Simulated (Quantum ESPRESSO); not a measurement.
## Variants of one calculation on NaBr (Fm-3m, 2 atoms in the cell)

```
NaBr
1.0
   -2.94733     0.00000     2.94733
    0.00000     2.94733     2.94733
   -2.94733     2.94733     0.00000
Na Br
1 1
Direct
  0.00000   0.00000   0.00000
  0.50000   0.50000   0.50000
```

Base run A: Quantum ESPRESSO with PBE, PseudoDojo standard norm-conserving (PBE) pseudopotentials, self-consistent single point.

Its settings: ecutwfc = 90 Ry; occupations = fixed; potentials = {Na: Na.upf, Br: Br.upf}; K_POINTS = automatic 5 5 5 0 0 0; nbnd = 14; conv_thr = 1e-08 Ry; mixing_beta = 0.3.

The starting cell comes from a database of computed structures (which also holds hypothetical and non-ambient phases and stackings), without a prior relaxation at this level. Its lattice was rescaled by a random factor within 2.5 % of one.

ΔF is the free energy per atom less that of run A. A dash stands where there is no value to compare (another energy zero or no entropy term, no result, no spin, no clean gap, or a mesh too coarse for one). Absolute energies have different zeros for different potentials, functionals, Hubbard and dispersion terms and are not compared across them.

Run A gave: pressure (GPa) 1.64; largest force (eV/Å) 0.000; gap on the mesh (eV) 4.275; k-points 10.

Runs:
- B: vdw_corr: default → grimme-d3; dftd3_version: default → 4; dftd3_threebody: default → true [PBE-D3(BJ) with three-body term]
- C: tstress: true → default; K_POINTS: automatic 5 5 5 0 0 0 → automatic 2 2 2 0 0 0; input_dft: default → hse; nqx1: default → 2; nqx2: default → 2; nqx3: default → 2; both atoms shifted together by the same small vector, which leaves the crystal unchanged but lowers the symmetry the code uses (hence more k-points), and the small force is numerical noise [HSE06]
- D: input_dft: default → vdw-df-cx [vdW-DF-cx]
- E: nbnd: 14 → 28; noncolin: default → true; lspinorb: default → true; potentials: PseudoDojo fully relativistic norm-conserving (PBE) [PBE, spin-orbit coupling]
- F: K_POINTS: automatic 5 5 5 0 0 0 → automatic 3 3 3 0 0 0
- G: ecutrho: default (360 Ry) → 180 Ry
- H: conv_thr: 1e-08 Ry → 1e-13 Ry

### Question
What does run G change against A?

### Answer
The free energy goes down by 4.0 meV/atom, the pressure goes from 1.64 to 1.98 GPa and the gap on the mesh hardly changes (4.275 to 4.284 eV).

### Question
What does run E change against A?

### Answer
The pressure moves little (1.64 to 1.66 GPa) and the gap on the mesh goes from 4.275 to 4.104 eV.

```tsv
run	ΔF (meV/atom)	pressure (GPa)	largest force (eV/Å)	gap on the mesh (eV)	k-points
A	0.00	1.64	0.000	4.275	10
B	–	0.24	0.000	4.275	10
C	–	–	0.005	5.504	8
D	–	1.11	0.000	4.367	10
E	–	1.66	0.000	4.104	10
F	16.2	1.94	0.000	4.264	4
G	-4.0	1.98	0.000	4.284	10
H	0.00	1.64	0.000	4.275	10
```
